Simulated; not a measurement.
Start from AlCr₂C (space group P6_3/mmc, No. 194; a = 2.8403 Å, c = 12.7048 Å; non-magnetic). Axes: x lies along a and z along c of the hexagonal cell.

The values are results of PBE, spin-orbit coupling left out, not measurements.

Before the change:

The shortest interatomic distance is 3.701 bohr and the pressure is 0.0 GPa.

One thing is altered: a pure shear with ε_xy = ε_yx = -0.0194; the atoms relax in the strained cell.

Problem. Estimate the effect on the largest internal atomic displacement, shortest interatomic distance and pressure.

Solution. The largest internal atomic displacement comes out as 0.027 Å; the shortest interatomic distance drops by 0.035 bohr, from 3.701 bohr to 3.666 bohr; the pressure (mean of the normal stresses, compression positive) goes from zero to 0.2 GPa.

Whether these cells are dynamically stable was not tested. Seeded moments were not kept for the base. All final runs are without spin polarisation.
